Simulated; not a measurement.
The parent structure is HfS₂ in the CdI2 type structure (space group P-3m1, No. 164; a = 3.606 Å, c = 5.768 Å; layered, stacked along the Cartesian z axis). Axes: x lies along a and z along c of the hexagonal cell.

The values are results of PBE-D3(BJ) (PAW, no SOC), not measurements.

Base values:

| Quantity | Result |
|---|---|
| Shortest interatomic distance | 2.541 Å |
| Band gap | 0.85 eV |

The change: uniaxial strain ε_xx = +3.54 %, all other strain components held at zero, atoms relaxed at fixed cell.

### Question
What does the calculation give for the stress, valence-band top at Γ, shortest interatomic distance, largest internal atomic displacement and band gap after the change?

### Answer
The stress (xx, yy, zz, yz, xz, xy; compression positive) is (-4.62, -0.89, -0.27, 0.10, 0.00, 0.00) GPa; the valence-band top at Γ (three highest levels, from the VBM) amounts to 0.00, -0.20, -0.39 eV; the shortest interatomic distance falls by 0.003 Å, from 2.541 Å to 2.538 Å; the largest internal atomic displacement is 0.032 Å; the band gap goes up by 0.10 eV (0.85 eV → 0.95 eV).

With Hf present, leaving out spin-orbit coupling can change the band edges. Stability against distortions was not tested.
